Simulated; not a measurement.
Starting geometry of a relaxation of a model of amorphous silicon (Si$_{64}$), as a machine-learned potential (CHGNet) left it. It is a model cell: composition and starting density were chosen by hand, and all elements were melted together.

```
CELL_PARAMETERS angstrom
     10.96501     0.00000     0.00000
      0.00000    10.96501     0.00000
      0.00000     0.00000    10.96501
ATOMIC_POSITIONS crystal
  Si 0.75626 0.65776 0.18291
  Si 0.67610 0.22105 0.27798
  Si 0.83205 0.10423 0.19314
  Si 0.51525 0.82488 0.03781
  Si 0.77222 0.97622 0.71553
  Si 0.47247 0.46030 0.27551
  Si 0.56588 0.91206 0.71155
  Si 0.04220 0.59766 0.91166
  Si 0.27883 0.63732 0.63204
  Si 0.73168 0.81931 0.03011
  Si 0.06660 0.08336 0.84251
  Si 0.97171 0.65247 0.55708
  Si 0.60856 0.50897 0.11385
  Si 0.15364 0.36518 0.67162
  Si 0.36311 0.30739 0.68875
  Si 0.08004 0.28792 0.28328
  Si 0.99815 0.78016 0.38783
  Si 0.00755 0.40481 0.82701
  Si 0.95236 0.26379 0.11967
  Si 0.91712 0.97886 0.35021
  Si 0.20398 0.04492 0.52422
  Si 0.74931 0.36743 0.60486
  Si 0.67547 0.69455 0.38506
  Si 0.83809 0.06290 0.52963
  Si 0.13856 0.51707 0.51144
  Si 0.76630 0.58870 0.55272
  Si 0.53294 0.11645 0.98056
  Si 0.50392 0.12980 0.19054
  Si 0.50594 0.57033 0.44993
  Si 0.44907 0.28870 0.89059
  Si 0.13829 0.85547 0.08355
  Si 0.45427 0.92677 0.21922
  Si 0.41042 0.25897 0.32892
  Si 0.53969 0.03220 0.53769
  Si 0.43854 0.95062 0.88422
  Si 0.24254 0.95173 0.23697
  Si 0.20148 0.84891 0.42141
  Si 0.14883 0.64975 0.14488
  Si 0.97647 0.43981 0.38662
  Si 0.44128 0.50049 0.64509
  Si 0.21808 0.92459 0.89555
  Si 0.38048 0.74956 0.48209
  Si 0.92356 0.26513 0.53507
  Si 0.96034 0.61732 0.24505
  Si 0.37762 0.16813 0.52257
  Si 0.26364 0.36677 0.21872
  Si 0.67575 0.19295 0.49129
  Si 0.54325 0.86516 0.40162
  Si 0.46120 0.62625 0.99931
  Si 0.81141 0.79438 0.82901
  Si 0.84649 0.11536 0.85278
  Si 0.26836 0.56473 0.31316
  Si 0.20273 0.72712 0.80972
  Si 0.27738 0.35729 0.00505
  Si 0.99715 0.73383 0.75059
  Si 0.66334 0.70783 0.70655
  Si 0.73859 0.03545 0.01775
  Si 0.63539 0.40433 0.92145
  Si 0.55179 0.56775 0.81409
  Si 0.07994 0.16646 0.64448
  Si 0.09225 0.26080 0.95904
  Si 0.25418 0.57243 0.97551
  Si 0.80492 0.32627 0.81008
  Si 0.10794 0.08560 0.33920
```

Calculation: PBE, scalar-relativistic without spin-orbit coupling (plane waves to 420 eV, PAW). Sampling: one k-point at (1/4, 1/4, 1/4); Fermi-Dirac width 0.05 eV; no spin polarisation. The cell may change its volume, not its shape.

Bonds are counted up to Si-Si 2.72 Å.

### Question
What does the relaxation do?

### Answer
The energy falls by 65 meV/atom in 23 steps, and the largest force component goes from 0.71 to 0.024 eV/Å. Self-consistency was reached. The volume changes by +1.1 %, to 1333.1 Å³ (the energy change holds a step of up to some meV/atom where a fresh plane-wave basis is taken at the new cell). Stress components of up to 0.5 GPa stay. Mean coordination at one set of cut-offs (metal atoms count anions alone where O, N, F or Cl are present): Si 4.03 to 4.06. A later run seeded with moments lost them.

### Question
Which 6 atoms move most, and how (Å, apart from the cell's own change and a common shift)?

### Answer

```tsv
atom	dx	dy	dz
Si6	1.18	-0.87	0.20
Si38	-0.62	0.28	-0.63
Si52	0.43	-0.17	0.64
Si31	-0.56	0.37	-0.25
Si43	-0.16	0.29	-0.58
Si29	0.07	-0.56	-0.12
```
